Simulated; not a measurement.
Starting geometry of a relaxation of a model of amorphous Si24O54 on polar orthorhombic HfO2 (001), as a machine-learned potential (CHGNet) left it. It is a model cell: composition and starting density were chosen by hand.

```xyz
190
Lattice="10.5877 0.0000 0.0000 0.0000 10.1382 0.0000 0.0000 0.0000 25.1293" Properties=species:S:1:pos:R:3 pbc="T T T"
Hf     3.0671     3.6346     0.2446
Hf     0.2567     1.6397    24.9843
Hf     2.7132     8.8924     0.2136
Hf    10.5806     6.1561     0.4710
Hf     7.9451     3.8435     0.4615
Hf     5.4021     1.3201     0.3199
Hf     8.0960     8.7417     0.4019
Hf     5.5117     6.4323     0.3708
Hf     5.0877     3.6242     2.8634
Hf     2.3985     1.3041     2.8242
Hf     5.0388     8.8001     2.8425
Hf     2.4450     6.4278     2.7837
Hf    10.3853     3.5812     2.7318
Hf     7.7354     1.3056     2.8521
Hf    10.4201     8.8144     2.8623
Hf     7.7778     6.4411     2.9554
Hf     2.8297     3.7282     5.3674
Hf     0.1843     1.3463     5.3523
Hf     2.8319     8.7896     5.3668
Hf     0.1867     6.3842     5.3610
Hf     8.1497     3.7079     5.3699
Hf     5.4659     1.3465     5.3975
Hf     8.1197     8.7925     5.4344
Hf     5.4504     6.4182     5.4074
Hf     5.1273     3.7325     7.9263
Hf     2.4550     1.3385     7.8911
Hf     5.1188     8.8044     7.9569
Hf     2.4804     6.4244     7.9057
Hf    10.4134     3.7464     7.9150
Hf     7.7562     1.3480     7.9284
Hf    10.4156     8.8057     7.9350
Hf     7.7803     6.4097     7.9412
Hf     2.7852     3.7151    10.4739
Hf     0.1254     1.3976    10.3908
Hf     2.7820     8.8280    10.5150
Hf     0.1906     6.4589    10.3830
Hf     8.1037     3.7326    10.5541
Hf     5.4532     1.4041    10.3664
Hf     8.0830     8.7921    10.5467
Hf     5.4821     6.4405    10.4224
O      1.3990     2.7181     1.3034
O      3.9472     2.2766     1.6720
O      1.3204     7.6987     1.4179
O      4.0603     7.4319     1.3768
O      6.6306     2.6486     1.6099
O      9.3037     2.3192     1.3750
O      6.6700     7.7675     1.6341
O      9.2886     7.3691     1.6316
O      3.4934     4.8026     2.0063
O      0.6432     0.3825     2.3378
O      3.2291     9.6705     2.3046
O      0.6987     5.3470     2.2302
O      8.6627     4.7230     2.2945
O      5.9636     0.3342     2.2521
O      8.5898     9.7248     2.1586
O      6.1962     5.2065     1.8144
O      1.2330     2.7195     4.0229
O      3.8777     2.3438     4.1392
O      1.2299     7.7855     4.0618
O      3.8560     7.3898     4.0565
O      6.5322     2.7175     4.1321
O      9.1791     2.3205     4.0545
O      6.4906     7.7723     4.1536
O      9.1569     7.4017     4.1627
O      4.6041     4.7382     4.6008
O      1.9613     0.3798     4.7721
O      4.5996     9.7631     4.7219
O      1.9663     5.4243     4.6396
O      9.8900     4.6845     4.7112
O      7.2555     0.3534     4.7204
O      9.8787     9.7664     4.7119
O      7.2115     5.4014     4.6919
O      1.4264     2.7353     6.6226
O      4.0825     2.3777     6.6614
O      1.4310     7.7947     6.6518
O      4.0830     7.4468     6.6619
O      6.7244     2.7311     6.6802
O      9.3741     2.3613     6.6569
O      6.7246     7.7993     6.7168
O      9.3873     7.4282     6.6915
O      3.3940     4.7637     7.1705
O      0.6770     0.3664     7.2165
O      3.3673     9.7903     7.2443
O      0.7175     5.4161     7.1864
O      8.6629     4.7337     7.2313
O      5.9853     0.3613     7.2377
O      8.6548     9.7951     7.2524
O      5.9993     5.4337     7.2268
O      1.2161     2.7280     9.1909
O      3.8954     2.3233     9.1828
O      1.2334     7.8178     9.2182
O      3.9004     7.3951     9.2491
O      6.5273     2.7436     9.2197
O      9.1789     2.3301     9.2462
O      6.5267     7.8099     9.2794
O      9.1936     7.3878     9.2474
O      4.5577     4.6875     9.8282
O      1.8396     0.2643     9.6502
O      4.5473     9.7644     9.8551
O      1.8597     5.3290     9.6089
O      9.8611     4.6845     9.8413
O      7.1533     0.2549     9.6645
O      9.8390     9.7508     9.8732
O      7.1708     5.3178     9.6854
O      1.5982     2.2010    11.6774
O      4.1065     2.1439    11.7393
O      1.7245     7.2621    11.7004
O      4.2425     7.0877    11.8931
O      6.9252     2.1914    11.7014
O      9.4250     2.0525    11.9044
O      7.0210     7.2071    11.7814
O      9.5382     7.1713    11.8437
Si     4.0632     1.5184    20.3976
Si     8.2579     6.4140    12.5725
Si     6.4697     1.2584    15.0752
Si     3.8532     2.6700    14.9463
Si     2.9329     5.6377    15.4463
Si     8.6035     7.0907    15.7579
Si     2.7953     5.9853    23.6460
Si     8.1501     7.7013    20.5312
Si     7.7485     6.6736    23.5047
Si     7.6175     3.1764    20.0017
Si     2.8859     6.3965    12.5255
Si     6.8816     0.3766    20.8642
Si    10.0986     2.2940    21.5763
Si     8.0663     0.9491    23.7898
Si     3.1986     6.6048    18.2809
Si     5.1503     2.4793    17.3690
Si     8.0810     1.3477    12.5721
Si     8.4980     5.4353    18.1971
Si     0.1680     9.5129    20.3664
Si     0.5294     6.0164    17.0647
Si     2.3656     9.2265    19.5515
Si     5.0768     4.2748    19.1747
Si     2.8147     1.4075    12.4791
Si     2.1896     3.4061    22.2322
O      0.8399     3.2165    21.3357
O      3.7856     2.1814    16.5394
O      9.1301     7.2443    24.2282
O      8.0398     3.9291    18.6251
O      7.7995     6.8319    21.8874
O      4.5800     2.5244    19.0635
O      1.4207     0.1232    24.8173
O      2.7695     1.8488    14.0629
O      1.7332     5.4048    24.7786
O      1.8987     2.8443    23.7614
O      7.3064     1.5679    19.7872
O      7.5291     2.4292    24.2055
O      9.6225     8.3894    20.6464
O      2.7698     4.8210    12.1459
O      7.7282     0.5098    22.2450
O      8.1425     6.5965    19.3163
O      2.5939     5.0191    22.3116
O      9.2924     0.1348    24.6091
O      7.8451     1.6014    14.2097
O      7.8802     5.9667    16.7611
O      6.2031     4.0519    20.3493
O      3.9578     5.4506    19.2509
O      3.6992     4.2854    14.9755
O      5.3707     2.3262    14.4368
O      2.8019     9.9495    12.2111
O     10.2377     0.8791    20.7366
O      9.9090     1.9751    23.1595
O      4.1745     5.4136    24.3871
O      3.1726     0.5025    19.5347
O      3.3691     2.5617    21.4169
O      8.2087     4.8252    12.2363
O      0.8687     9.4429    18.8289
O      7.0897     8.9685    20.3172
O      8.8167     3.2225    21.0956
O      2.7659     7.5881    23.7162
O      3.4002     8.0768    18.9908
O      8.0519     9.8948    12.2315
O      8.3701     6.6447    14.2004
O      5.2832     0.7068    21.0988
O      1.4373     5.1994    15.9740
O      5.5236     4.0748    17.5981
O      7.2023     5.2877    24.2254
O      4.2716     9.9591    24.9502
O     10.0869     5.1571    17.9690
O      4.5926     2.8073    24.4497
O     10.2216     7.1034    16.1952
O      3.7000     6.3942    16.7207
O      6.9125     0.0923    24.7079
O      9.7715     4.4708    25.0349
O      6.4225     1.6735    16.7500
O      2.8259     6.6234    14.1518
O      6.6101     7.6738    24.1877
O      1.6350     9.0534    21.0519
O      1.5732     6.5044    18.2321
```

Computed with PBE, scalar-relativistic without spin-orbit coupling (plane waves to 420 eV, PAW). Sampling: the zone centre alone; Fermi-Dirac width 0.05 eV; no spin polarisation. The cell may change along c alone.

Neighbours within Hf-Hf 3.34 Å, Hf-O 2.70 Å, Hf-Si 2.89 Å, O-O 1.58 Å, O-Si 2.04 Å, Si-Si 2.60 Å count as bonded. Two cations that share two anions don't count as bonded, nor two that share one unless they lie closer than Hf-Hf 3.25 Å, Hf-Si 2.81 Å, Si-Si 2.38 Å.

### Question
What does the relaxation do?

### Answer
The energy falls by 9 meV/atom in 17 steps, and the largest force component goes from 2.24 to 0.014 eV/Å. The calculation finished and met its thresholds. The volume changes by -1.2 %, to 2664.6 Å³ (the energy change holds a step of up to some meV/atom where a fresh plane-wave basis is taken at the new cell). Stress components of up to 0.9 GPa stay. Mean coordination at one set of cut-offs (metal atoms count anions alone where O, N, F or Cl are present; crystal and film together): Hf 6.78 to 6.83, O 2.90 to 2.92, Si 3.92 to 3.96. A later run seeded with moments kept them.

### Question
Which 6 atoms move most, and how (Å, apart from the cell's own change and a common shift)?

### Answer

```csv
atom,dx,dy,dz
Si115,-0.18,-0.33,-0.02
Si118,-0.16,0.31,0.13
O186,-0.16,-0.27,0.15
O143,0.17,0.06,-0.13
O50,-0.01,0.04,-0.21
O160,-0.02,0.06,0.21
```
